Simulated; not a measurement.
We consider cubic perovskite PbTiO₃ (cubic high-temperature phase), described by PBEsol+SOC (PAW).

Numerical settings: plane-wave cutoff 520 eV, 8×8×8 k mesh, Fermi–Dirac smearing 0.01 eV, PAW data made under PBE.

Cell (relaxed at this level):

```
PbTiO3
1.0
    3.91879     0.00000     0.00000
    0.00000     3.91879     0.00000
    0.00000     0.00000     3.91879
Ti Pb O
1 1 3
Direct
  0.50000   0.50000   0.50000
  0.00000   0.00000   0.00000
  0.50000   0.00000   0.50000
  0.00000   0.50000   0.50000
  0.50000   0.50000   0.00000
```

Problem. Give the computed pressure derivative B′ of the bulk modulus, band gap, smallest direct gap on the k points sampled, bulk modulus B0 and direct gap at Γ.

Solution. 
- pressure derivative B′ of the bulk modulus = 4.5
- band gap = 1.53 eV
- smallest direct gap on the k points sampled = 1.55 eV
- bulk modulus B0 = 190 GPa
- direct gap at Γ = 2.60 eV

Note: the relaxation could not lower the start's symmetry, so the cell can be a saddle point above a distorted one.

The computed numbers hold no vibrational or temperature effects.
